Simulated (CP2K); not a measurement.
# A self-consistent single point of CaF (P6_3mc, 4 atoms in the cell) with CP2K

Level of theory: CP2K with PBEsol, GPW, DZVP-MOLOPT-SR-GTH basis, GTH-PBE potentials (GTH_POTENTIALS).

This input was run:

```
&GLOBAL
  PROJECT caf
  RUN_TYPE ENERGY_FORCE
  PRINT_LEVEL MEDIUM
&END GLOBAL
&FORCE_EVAL
  METHOD Quickstep
  STRESS_TENSOR ANALYTICAL
  &DFT
    BASIS_SET_FILE_NAME BASIS_MOLOPT
    POTENTIAL_FILE_NAME GTH_POTENTIALS
    &QS
      METHOD GPW
      EPS_DEFAULT 1E-11
    &END QS
    &MGRID
      CUTOFF 550
      REL_CUTOFF 60
      NGRIDS 5
    &END MGRID
    &SCF
      SCF_GUESS ATOMIC
      EPS_SCF 1E-7
      MAX_SCF 100
      ADDED_MOS 7
      &DIAGONALIZATION
        ALGORITHM STANDARD
      &END DIAGONALIZATION
      &MIXING
        METHOD BROYDEN_MIXING
        ALPHA 0.2
        NBUFFER 12
        BETA 1.5
      &END MIXING
      &SMEAR ON
        METHOD GAUSSIAN
        SIGMA [eV] 0.136
      &END SMEAR
    &END SCF
    &KPOINTS
      SCHEME MONKHORST-PACK 13 13 7
    &END KPOINTS
    &XC
      &XC_FUNCTIONAL
        &PBE
          PARAMETRIZATION PBESOL
        &END PBE
      &END XC_FUNCTIONAL
    &END XC
    &PRINT
      &MO
        EIGENVALUES T
        OCCUPATION_NUMBERS T
        NDIGITS 8
        FILENAME mo
        &EACH
          QS_SCF 0
        &END EACH
        ADD_LAST NUMERIC
      &END MO
      &MULLIKEN ON
      &END MULLIKEN
    &END PRINT
  &END DFT
  &SUBSYS
    &CELL
      A 3.95322000 0.00000000 0.00000000
      B -1.97661000 3.42358900 0.00000000
      C 0.00000000 0.00000000 6.43637000
      PERIODIC XYZ
    &END CELL
    &COORD
      SCALED
      Ca       0.33333300     0.66666700     0.99988000
      Ca       0.66666700     0.33333300     0.49988000
      F        0.33333300     0.66666700     0.37512000
      F        0.66666700     0.33333300     0.87512000
    &END COORD
    &KIND Ca
      BASIS_SET DZVP-MOLOPT-SR-GTH
      POTENTIAL GTH-PBE-q10
    &END KIND
    &KIND F
      BASIS_SET DZVP-MOLOPT-SR-GTH
      POTENTIAL GTH-PBE-q7
    &END KIND
  &END SUBSYS
  &PRINT
    &FORCES ON
    &END FORCES
    &STRESS_TENSOR ON
    &END STRESS_TENSOR
  &END PRINT
&END FORCE_EVAL
```

The program printed (abridged):

```
 GLOBAL| Method name                                                        CP2K
 GLOBAL| Project name                                                        caf
 GLOBAL| Run type                                                   ENERGY_FORCE

 CELL| Volume [angstrom^3]:                                            87.111122
 CELL| Vector a [angstrom]:       3.953     0.000     0.000   |a| =     3.953220
 CELL| Vector b [angstrom]:      -1.977     3.424     0.000   |b| =     3.953220
 CELL| Vector c [angstrom]:       0.000     0.000     6.436   |c| =     6.436370
 CELL| Angle (b,c), alpha [degree]:                                    90.000000
 CELL| Angle (a,c), beta  [degree]:                                    90.000000
 CELL| Angle (a,b), gamma [degree]:                                   120.000000
 CELL| Numerically orthorhombic:                                              NO
 CELL| Periodicity                                                           XYZ

 DFT| Spin restricted Kohn-Sham (RKS) calculation                            RKS
 DFT| Multiplicity                                                             1
 DFT| Number of spin states                                                    1
 DFT| Charge                                                                   0
 DFT| XC density smoothing                                                  NONE
 DFT| XC derivatives                                                          PW

 QS| Method:                                                                 GPW
 QS| Density plane wave grid type                        NON-SPHERICAL FULLSPACE
 QS| Number of grid levels:                                                    5
 QS| Density cutoff [a.u.]:                                                275.0
 QS| Multi grid cutoff [a.u.]: 1) grid level                               275.0
   [... lines left out ...]
 BRILLOUIN| Wavefunction type                                            COMPLEX
 BRILLOUIN| List of Kpoints [2 Pi/Bohr]                                      592
 BRILLOUIN| Number           Weight            X              Y              Z
 BRILLOUIN|     1           0.00169       -0.46154       -0.46154       -0.42857
 BRILLOUIN|     2           0.00169       -0.46154       -0.46154       -0.28571
 BRILLOUIN|     3           0.00169       -0.46154       -0.46154       -0.14286
   [... 589 lines left out ...]
 *******************************************************************************

 Extrapolation method: initial_guess

 Re-scaling the density matrix to get the right number of electrons
                  # Electrons              Trace(P)               Scaling factor
                           34                34.000                        1.000

 Number of electrons:                                                         34
 Number of occupied orbitals:                                                 17
 Number of molecular orbitals:                                                24

 Number of orbital functions:                                                 54
 Number of independent orbital functions:                                     54
 SCF WAVEFUNCTION OPTIMIZATION

  Step     Update method      Time    Convergence         Total energy    Change
     1 NoMix/Diag. 0.20E+00      -     1.72968409      -121.9786467208 -1.22E+02
     2 Broy./Diag. 0.20E+00      -     0.02495453      -118.7767942294  3.20E+00
     3 Broy./Diag. 0.20E+00      -     0.05132823      -120.3984319442 -1.62E+00
     4 Broy./Diag. 0.20E+00      -     0.00914661      -121.8186913187 -1.42E+00
     5 Broy./Diag. 0.20E+00      -     0.01968075      -121.4545843802  3.64E-01
     6 Broy./Diag. 0.20E+00      -     0.00235153      -121.8363836528 -3.82E-01
     7 Broy./Diag. 0.20E+00      -     0.00269640      -121.7897356510  4.66E-02
   [... 7 lines left out ...]
    15 Broy./Diag. 0.20E+00      -     0.00000272      -121.8339193702  2.78E-04
    16 Broy./Diag. 0.20E+00      -     0.00000506      -121.8338490065  7.04E-05
    17 Broy./Diag. 0.20E+00      -     0.00000044      -121.8338218424  2.72E-05
    18 Broy./Diag. 0.20E+00      -     0.00000113      -121.8338163055  5.54E-06
    19 Broy./Diag. 0.20E+00      -     0.00000008      -121.8338099382  6.37E-06
  *** SCF run converged in    19 steps ***

  Electronic density on regular grids:        -33.9999999994        0.0000000006
  Core density on regular grids:               33.9999999999       -0.0000000001
  Total charge density on r-space grids:        0.0000000004
  Total charge density g-space grids:           0.0000000004

  Overlap energy of the core charge distribution:               0.00000000000000
  Self energy of the core charge distribution:               -273.28886122620167
  Core Hamiltonian energy:                                     69.84716164691390
  Hartree energy:                                             100.92769000828760
  Exchange-correlation energy:                                -19.31864358439331
  Smearing free energy correction:                             -0.00115678384224
  Fermi energy:                                                 0.22639941214370

  Total energy:                                              -121.83380993823492
  Total energy (extrapolated to sigma->0):                   -121.83323154631380

                     Mulliken Population Analysis

 #  Atom  Element  Kind  Atomic population                           Net charge
       1     Ca       1          9.455925                              0.544075
       2     Ca       1          9.455925                              0.544075
       3     F        2          7.544075                             -0.544075
       4     F        2          7.544075                             -0.544075
 # Total charge                             34.000000                  0.000000

 ENERGY| Total FORCE_EVAL ( QS ) energy [hartree]           -121.833807686499057

 FORCES| Atomic forces [hartree/bohr]
 FORCES|   Atom     x               y               z               |f|
 FORCES|      1 -6.97015661E-08  4.23818982E-08 -9.28168391E-05   9.28168750E-05
 FORCES|      2  6.97015982E-08 -4.39275104E-08 -9.28110366E-05   9.28110732E-05
 FORCES|      3  1.18775187E-06 -6.90734549E-07 -1.85219679E-04   1.85224775E-04
 FORCES|      4 -1.18775187E-06  6.92280084E-07 -1.85220032E-04   1.85225134E-04
 FORCES| Sum     3.09587840E-14 -7.66086731E-14 -5.56067587E-04
 FORCES| Total atomic force                                       5.56067587E-04

 STRESS| Analytical stress tensor [bar]
 STRESS|                        x                   y                   z
 STRESS|      x        1.85328239985E+03  -1.33324566409E+01   1.51943779103E-08
 STRESS|      y       -1.33324566409E+01   1.83786249172E+03  -5.77481455202E-04
 STRESS|      z        1.51943779103E-08  -5.77481455202E-04  -3.95580519112E+03
 STRESS| 1/3 Trace                                            -8.82200998503E+01
```

The run converged in 19 iterations. The forces along z have the same sign on all four atoms and do not sum to zero, so they are numerical noise of the integration grid and not a pull towards another structure.

This CaF crystal is hypothetical (the known solid fluoride of calcium is CaF2). Its cell comes from a database of computed structures, without a prior relaxation at this level. The run was spin-restricted, so a magnetic state was not tried. Values carry the incompleteness of an atom-centred basis. The potentials were made for another functional than the one used. The run gives no clean gap (levels at the Fermi energy touch, overlap or are partly filled at this smearing), which alone does not show that the compound is a metal.

Cost on one core of a shared machine: roughly 60 s.
